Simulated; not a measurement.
A structure of antimonene on antimonene (facing atoms over hollows or bridges; antimonene a predicted or substrate-bound sheet, here free) off equilibrium:

```
CELL_PARAMETERS angstrom
      4.06908     0.00000     0.00000
     -2.03454     3.52392     0.00000
      0.00000     0.00000    24.63000
ATOMIC_POSITIONS crystal
  Sb 0.33333 0.66667 0.36541
  Sb 0.66667 0.33333 0.43199
  Sb 0.00000 0.00000 0.56801
  Sb 0.33333 0.66667 0.63459
```

Method: PBE (plane waves to 420 eV, PAW). No spin–orbit coupling. Its k-point mesh 9×9×1, Fermi–Dirac width 0.01 eV. A dipole correction is on.

Question: What forces act on the atoms (eV/Å, in the order given)?

Answer: 
```csv
atom,Fx,Fy,Fz
Sb1,0.000,0.000,-0.114
Sb2,0.000,0.000,0.089
Sb3,0.000,0.000,-0.089
Sb4,0.000,0.000,0.114
```
